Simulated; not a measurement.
We consider BeF2 (P3₁21, No. 152), described by BLYP (plane waves, PAW).

Run with plane-wave cutoff 520 eV, 12×12×8 k mesh (along the axes of the cell as run), Fermi–Dirac smearing 0.01 eV, scalar-relativistic PAW data made under PBE.

Cell (relaxed at this level):

```cif
data_Be3F6
_chemical_formula_sum 'Be3 F6'
_space_group_name_H-M_alt 'P3121'
_space_group_IT_number 152
_space_group_name_Hall 'P 31 2"'
_cell_length_a 4.91601
_cell_length_b 4.91601
_cell_length_c 5.38070
_cell_angle_alpha 90.000
_cell_angle_beta 90.000
_cell_angle_gamma 120.000
loop_
_atom_site_label
_atom_site_type_symbol
_atom_site_symmetry_multiplicity
_atom_site_Wyckoff_symbol
_atom_site_fract_x
_atom_site_fract_y
_atom_site_fract_z
_atom_site_occupancy
Be1 Be 3 a 0.51404 0.51404 0.00000 1
F1 F 6 c 0.42030 0.23847 0.18935 1
```

### Question
Estimate the band gap and smallest direct gap on the k points sampled that the calculation returns.

### Answer

- band gap: 8.13 eV (indirect)
- smallest direct gap on the k points sampled: 8.26 eV

Note: the cell is over a tenth larger than the published one: the level's own overestimate first of all, though another phase or state, or a fault of the published cell, is possible.

Computed values are for the static lattice.

The program is a code for electronic structure.
